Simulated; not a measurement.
# CdTe: response to strain

Base system: CdTe in the zinc blende structure (space group F-43m, No. 216).

```yaml
crystal:
  lattice:
    - [0.00000, 3.30901, 3.30901]
    - [3.30901, 0.00000, 3.30901]
    - [3.30901, 3.30901, 0.00000]
  atoms:
    - { symbol: Cd, position: [0.00000, 0.00000, 0.00000] }
    - { symbol: Te, position: [0.25000, 0.25000, 0.25000] }
```

Cartesian axes are those of the cell as printed.

Strains are applied to the cell and any free atomic positions relax; under biaxial strain the out-of-plane vector relaxes too.

Calculations: PBE (plane waves to 420 eV, PAW, no SOC).

Candidates:
(a) biaxial strain −1.25 %, plane normal [111], relaxed out of plane
(b) biaxial strain +0.42 %, plane normal [111], relaxed out of plane
(c) biaxial strain −0.42 %, plane normal [111], relaxed out of plane
(d) biaxial strain −1.67 %, plane normal [111], relaxed out of plane

### Question
Order them by out-of-plane strain, lowest first.

### Answer
(b) biaxial strain +0.42 %, plane normal [111], relaxed out of plane (-0.31 %), (c) biaxial strain −0.42 %, plane normal [111], relaxed out of plane (+0.32 %), (a) biaxial strain −1.25 %, plane normal [111], relaxed out of plane (+0.96 %), (d) biaxial strain −1.67 %, plane normal [111], relaxed out of plane (+1.30 %)

Stability against distortions was not tested.

The program is a quantum-chemistry and plane-wave code.
